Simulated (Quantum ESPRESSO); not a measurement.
A self-consistent single point of KTlO2 (R3m, 4 atoms in the cell) with Quantum ESPRESSO.

Computed with LDA (PZ), GBRV 1.5 ultrasoft (LDA) pseudopotentials (plane waves; Quantum ESPRESSO).

The change in words: lattice scaled by 0.98; K_POINTS: automatic 5 5 5 0 0 0 → automatic 7 7 7 0 0 0. Reference geometry:
```yaml
crystal:
  lattice:
    - [1.71813, -0.99196, 6.07173]
    - [0.00000, 1.98392, 6.07173]
    - [-1.71813, -0.99196, 6.07173]
  atoms:
    - { symbol: K, position: [0.50274, 0.50274, 0.50274] }
    - { symbol: Tl, position: [0.00000, 0.00000, 0.00000] }
    - { symbol: O, position: [0.73208, 0.73208, 0.73208] }
    - { symbol: O, position: [0.26792, 0.26792, 0.26792] }
```

Reference input (self-consistent single point, DFT, LDA (PZ), plane waves, GBRV 1.5 ultrasoft (LDA) pseudopotentials): ecutwfc = 40 Ry; ecutrho = 200 Ry; occupations = smearing; smearing = fd; degauss = 0.00147 Ry; potentials = {K: k_lda_v1.4.uspp.F.UPF, Tl: tl_lda_v1.2.uspp.F.UPF, O: o_lda_v1.2.uspp.F.UPF}; K_POINTS = automatic 5 5 5 0 0 0; conv_thr = 1e-10 Ry; mixing_beta = 0.3. This run's input differs from it in these lines:

```diff
@@ -10,4 +10,4 @@
   ibrav = 5
-  celldm(1) = 12.0708741347
-  celldm(4) = 0.855302717159
+  celldm(1) = 11.8294558602
+  celldm(4) = 0.855302707282
   nat = 4
@@ -29,8 +29,8 @@
 ATOMIC_POSITIONS angstrom
-K     0.0000000000    0.0000000000    9.1575941883
+K     0.0000000000    0.0000000000    8.9744416711
 Tl    0.0000000000    0.0000000000    0.0000000000
-O     0.0000000000    0.0000000000   13.3349558838
-O     0.0000000000    0.0000000000    4.8802311162
+O     0.0000000000    0.0000000000   13.0682558437
+O     0.0000000000    0.0000000000    4.7826261563
 K_POINTS automatic
-5 5 5  0 0 0
+7 7 7  0 0 0
```

Output, abridged:

```
     Self-consistent Calculation

     iteration #  1     ecut=    40.00 Ry     beta= 0.30

     negative rho (up, down):  5.313E-02 0.000E+00

     total energy              =    -266.20644659 Ry
     estimated scf accuracy    <       0.97952019 Ry

     iteration #  2     ecut=    40.00 Ry     beta= 0.30

     negative rho (up, down):  5.481E-02 0.000E+00

     total energy              =    -266.42770497 Ry
     estimated scf accuracy    <       0.04942851 Ry

     iteration #  3     ecut=    40.00 Ry     beta= 0.30

     negative rho (up, down):  5.759E-02 0.000E+00

     total energy              =    -266.43514993 Ry
     estimated scf accuracy    <       0.02008551 Ry

   [... 11 blocks of this kind left out ...]

     iteration # 15     ecut=    40.00 Ry     beta= 0.30

     negative rho (up, down):  5.884E-02 0.000E+00

     total energy              =    -266.43870100 Ry
     estimated scf accuracy    <          2.6E-09 Ry

     iteration # 16     ecut=    40.00 Ry     beta= 0.30

     negative rho (up, down):  5.884E-02 0.000E+00
     End of self-consistent calculation

     the Fermi energy is     8.9528 ev

!    total energy              =    -266.43870100 Ry
     estimated scf accuracy    <          5.4E-12 Ry
     smearing contrib. (-TS)   =      -0.00000000 Ry
     internal energy E=F+TS    =    -266.43870100 Ry

     convergence has been achieved in  16 iterations

     negative rho (up, down):  5.884E-02 0.000E+00

     Forces acting on atoms (cartesian axes, Ry/au):

     atom    1 type  1   force =     0.00000000    0.00000000   -0.00945287
     atom    2 type  2   force =     0.00000000    0.00000000    0.00816038
     atom    3 type  3   force =     0.00000000    0.00000000    0.01492085
     atom    4 type  3   force =     0.00000000    0.00000000   -0.01362836

     Total force =     0.023755     Total SCF correction =     0.000003

     negative rho (up, down):  5.884E-02 0.000E+00
          total   stress  (Ry/bohr**3)                   (kbar)     P=       20.77
   0.00018458   0.00000000  -0.00000000           27.15        0.00       -0.00
   0.00000000   0.00018458   0.00000000            0.00       27.15        0.00
   0.00000000   0.00000000   0.00005439            0.00        0.00        8.00

   JOB DONE.
```

The run converged in 16 iterations. Against the reference run the free energy stays essentially unchanged (within 1 meV/atom), the pressure goes from -4.40 to 2.08 GPa, the largest force goes from 0.192 to 0.384 eV/Å and the gap on the mesh goes from 0.915 to 1.097 eV.

The starting cell comes from a database of computed structures (which also holds hypothetical and non-ambient phases and stackings), without a prior relaxation at this level. Its lattice was rescaled by up to half a per cent. One atom was moved a little off its site on purpose. For this run, on top of that: lattice scaled by 0.98. Spin-orbit coupling is off.

Cost on one core of a shared machine: roughly 2 min.
